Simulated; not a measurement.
Consider a 16-atom cell of (Zn,Sn)N started in the wurtzite structure, site fractions Zn 0.500, Sn 0.500, short-range order -0.17 in the first shell of the mixed sites (0 is random, a negative value favours unlike neighbours), space group P1 at the end. Its start:

```yaml
crystal:
  lattice:
    - [6.82483, 0.00089, -0.00001]
    - [0.00077, 5.90811, 0.00020]
    - [-0.00001, 0.00019, 5.52123]
  atoms:
    - { symbol: Zn, position: [0.98949, 0.34091, 0.99285] }
    - { symbol: Zn, position: [0.50947, 0.32765, 0.98832] }
    - { symbol: Sn, position: [0.24225, 0.82853, 0.98845] }
    - { symbol: Zn, position: [0.76012, 0.83850, 0.99252] }
    - { symbol: Sn, position: [0.24402, 0.17268, 0.50577] }
    - { symbol: Sn, position: [0.75570, 0.16194, 0.51043] }
    - { symbol: Sn, position: [0.50653, 0.67023, 0.50560] }
    - { symbol: Zn, position: [0.99207, 0.66111, 0.51111] }
    - { symbol: N, position: [0.99957, 0.33573, 0.37220] }
    - { symbol: N, position: [0.49989, 0.33282, 0.37440] }
    - { symbol: N, position: [0.25006, 0.83344, 0.37851] }
    - { symbol: N, position: [0.75172, 0.83203, 0.37203] }
    - { symbol: N, position: [0.25179, 0.16948, 0.88123] }
    - { symbol: N, position: [0.74969, 0.16499, 0.88123] }
    - { symbol: N, position: [0.50057, 0.66537, 0.88094] }
    - { symbol: N, position: [0.99706, 0.66459, 0.87239] }
```

These are PBE (plane waves to 420 eV, PAW) values and carry that method's errors. No spin–orbit coupling. Its k-point mesh 3×4×4, Fermi–Dirac width 0.01 eV.

**Question.** Predict the alloy's volume, bond lengths and gap.

**Answer.** The volume per atom is 13.97 Å³ and the N–Zn bonds comes out as 2.074 Å on average, from 2.003 to 2.169 (16). The N–Sn bonds is 2.101 Å on average, from 2.040 to 2.166 (16). PBE leaves 0.08 eV between the highest filled and lowest empty levels on the mesh, both at Γ, but this is no ordinary band gap: both are N-dominated, valence-type states, and the delocalised conduction-type state with more Sn weight lies filled below them. PBE thus inverts the bands here, and the levels may come closer between the mesh points.
